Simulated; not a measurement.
Start of a relaxation of (GaSb)2/(InAs)6 zinc blende (001) superlattice on GaSb:

```yaml
crystal:
  lattice:
    - [4.39963, 0.00000, 0.00000]
    - [0.00000, 4.39963, 0.00000]
    - [0.00000, 0.00000, 24.65185]
  atoms:
    - { symbol: Ga, position: [0.00000, 0.00000, 0.00000] }
    - { symbol: Sb, position: [0.50000, 0.00000, 0.06289] }
    - { symbol: Ga, position: [0.50000, 0.50000, 0.12577] }
    - { symbol: Sb, position: [0.00000, 0.50000, 0.18866] }
    - { symbol: In, position: [0.00000, 0.00000, 0.25129] }
    - { symbol: As, position: [0.50000, 0.00000, 0.31366] }
    - { symbol: In, position: [0.50000, 0.50000, 0.37603] }
    - { symbol: As, position: [0.00000, 0.50000, 0.43840] }
    - { symbol: In, position: [0.00000, 0.00000, 0.50077] }
    - { symbol: As, position: [0.50000, 0.00000, 0.56314] }
    - { symbol: In, position: [0.50000, 0.50000, 0.62552] }
    - { symbol: As, position: [0.00000, 0.50000, 0.68789] }
    - { symbol: In, position: [0.00000, 0.00000, 0.75026] }
    - { symbol: As, position: [0.50000, 0.00000, 0.81263] }
    - { symbol: In, position: [0.50000, 0.50000, 0.87500] }
    - { symbol: As, position: [0.00000, 0.50000, 0.93737] }
```

Level of theory: PBE (plane waves to 420 eV, PAW). No spin–orbit coupling. Its k-point mesh 7×7×2, Fermi–Dirac width 0.01 eV.

Held fixed: cell quantities a, b, angles; free forces relaxed under 0.02 eV/Å.

Problem. What does it relax into, and how much energy is released?

Solution. The energy falls by 0.235 eV, and the end has space group Pmm2, which the start had and the run cannot lower.

```yaml
crystal:
  lattice:
    - [4.39963, 0.00000, 0.00000]
    - [0.00000, 4.39963, 0.00000]
    - [0.00000, 0.00000, 24.65641]
  atoms:
    - { symbol: Ga, position: [0.00000, 0.00000, 0.99370] }
    - { symbol: Sb, position: [0.50000, 0.00000, 0.05646] }
    - { symbol: Ga, position: [0.50000, 0.50000, 0.11930] }
    - { symbol: Sb, position: [0.00000, 0.50000, 0.18162] }
    - { symbol: In, position: [0.00000, 0.00000, 0.25367] }
    - { symbol: As, position: [0.50000, 0.00000, 0.31588] }
    - { symbol: In, position: [0.50000, 0.50000, 0.37850] }
    - { symbol: As, position: [0.00000, 0.50000, 0.44068] }
    - { symbol: In, position: [0.00000, 0.00000, 0.50311] }
    - { symbol: As, position: [0.50000, 0.00000, 0.56535] }
    - { symbol: In, position: [0.50000, 0.50000, 0.62772] }
    - { symbol: As, position: [0.00000, 0.50000, 0.68999] }
    - { symbol: In, position: [0.00000, 0.00000, 0.75232] }
    - { symbol: As, position: [0.50000, 0.00000, 0.81462] }
    - { symbol: In, position: [0.50000, 0.50000, 0.87680] }
    - { symbol: As, position: [0.00000, 0.50000, 0.93954] }
```
